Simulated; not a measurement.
A structure of (Pb,Sn)Se alloy cell PbSn3Se4 (rock salt start) off equilibrium:

```yaml
crystal:
  lattice:
    - [0.00023, 6.09858, 6.09879]
    - [6.09937, -0.00025, 6.09927]
    - [6.09889, 6.09857, 0.00023]
  atoms:
    - { symbol: Sn, position: [0.00320, 0.00108, 0.00232] }
    - { symbol: Sn, position: [0.99955, 0.00038, 0.50334] }
    - { symbol: Sn, position: [0.99684, 0.49878, 0.99922] }
    - { symbol: Sn, position: [0.99908, 0.49826, 0.49556] }
    - { symbol: Pb, position: [0.50399, 0.00050, 0.00053] }
    - { symbol: Sn, position: [0.50173, 0.00060, 0.50356] }
    - { symbol: Pb, position: [0.49709, 0.50130, 0.00103] }
    - { symbol: Sn, position: [0.49714, 0.49935, 0.49871] }
    - { symbol: Se, position: [0.24687, 0.24957, 0.24979] }
    - { symbol: Se, position: [0.25099, 0.25271, 0.74736] }
    - { symbol: Se, position: [0.24914, 0.75141, 0.25574] }
    - { symbol: Se, position: [0.24734, 0.75155, 0.75169] }
    - { symbol: Se, position: [0.74745, 0.24674, 0.24926] }
    - { symbol: Se, position: [0.75293, 0.25083, 0.74364] }
    - { symbol: Se, position: [0.75545, 0.74939, 0.25220] }
    - { symbol: Se, position: [0.75430, 0.75054, 0.75027] }
```

All values below come from PBE (plane waves to 420 eV, PAW). No spin–orbit coupling. Its k-point mesh 4×4×4, Fermi–Dirac width 0.01 eV.

**Question.** What forces act on the atoms (eV/Å, in the order given), and what is the pressure?

**Answer.** 
```json
[
 {"atom": "Sn1", "Fx": "-0.062", "Fy": "-0.051", "Fz": "-0.083"},
 {"atom": "Sn2", "Fx": "-0.021", "Fy": "0.019", "Fz": "-0.010"},
 {"atom": "Sn3", "Fx": "0.043", "Fy": "0.056", "Fz": "0.089"},
 {"atom": "Sn4", "Fx": "0.045", "Fy": "0.040", "Fz": "0.028"},
 {"atom": "Pb5", "Fx": "-0.025", "Fy": "-0.032", "Fz": "-0.050"},
 {"atom": "Sn6", "Fx": "-0.062", "Fy": "-0.049", "Fz": "-0.060"},
 {"atom": "Pb7", "Fx": "-0.013", "Fy": "-0.013", "Fz": "0.013"},
 {"atom": "Sn8", "Fx": "0.071", "Fy": "0.058", "Fz": "0.038"},
 {"atom": "Se9", "Fx": "0.207", "Fy": "0.079", "Fz": "-0.057"},
 {"atom": "Se10", "Fx": "0.007", "Fy": "-0.055", "Fz": "-0.003"},
 {"atom": "Se11", "Fx": "-0.012", "Fy": "-0.100", "Fz": "-0.125"},
 {"atom": "Se12", "Fx": "-0.071", "Fy": "-0.178", "Fz": "-0.023"},
 {"atom": "Se13", "Fx": "0.091", "Fy": "0.208", "Fz": "0.082"},
 {"atom": "Se14", "Fx": "-0.001", "Fy": "0.082", "Fz": "0.133"},
 {"atom": "Se15", "Fx": "-0.024", "Fy": "0.032", "Fz": "-0.022"},
 {"atom": "Se16", "Fx": "-0.171", "Fy": "-0.096", "Fz": "0.048"}
]
```

Pressure: 0.03 GPa.
